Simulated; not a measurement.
Start of a relaxation of TiSe2 on HfS2 (HfS2 octahedral (1T); TiSe2 octahedral (1T); layers strained to one cell):

```yaml
crystal:
  lattice:
    - [3.61773, 0.00000, 0.00000]
    - [-1.80887, 3.13305, 0.00000]
    - [0.00000, 0.00000, 27.10000]
  atoms:
    - { symbol: S, position: [0.66667, 0.33333, 0.33210] }
    - { symbol: Hf, position: [0.00000, 0.00000, 0.38561] }
    - { symbol: S, position: [0.33333, 0.66667, 0.43911] }
    - { symbol: Se, position: [0.00000, 0.00000, 0.55351] }
    - { symbol: Ti, position: [0.33333, 0.66667, 0.61070] }
    - { symbol: Se, position: [0.66667, 0.33333, 0.66790] }
```

These are PBE (plane waves to 420 eV, PAW) values and carry that method's errors. Scalar-relativistic, without spin–orbit coupling; the runs are not spin-polarised. Its k-point mesh 15×15×1, Fermi–Dirac width 0.05 eV. A dipole correction is on.

Without a dispersion term the force test is met over a range of spacings. Held fixed: the whole cell; free forces relaxed under 0.012 eV/Å.

What does it relax into, and how much energy is released?

The energy falls by 0.056 eV, and the end has space group P3m1, which the start had and the run cannot lower; the largest move of an atom within the cell is 0.518 Å (Se4).

```yaml
crystal:
  lattice:
    - [3.61773, 0.00000, 0.00000]
    - [-1.80887, 3.13305, 0.00000]
    - [0.00000, 0.00000, 27.10000]
  atoms:
    - { symbol: S, position: [0.66667, 0.33333, 0.31384] }
    - { symbol: Hf, position: [0.00000, 0.00000, 0.36777] }
    - { symbol: S, position: [0.33333, 0.66667, 0.42172] }
    - { symbol: Se, position: [0.00000, 0.00000, 0.57263] }
    - { symbol: Ti, position: [0.33333, 0.66667, 0.62853] }
    - { symbol: Se, position: [0.66667, 0.33333, 0.68444] }
```
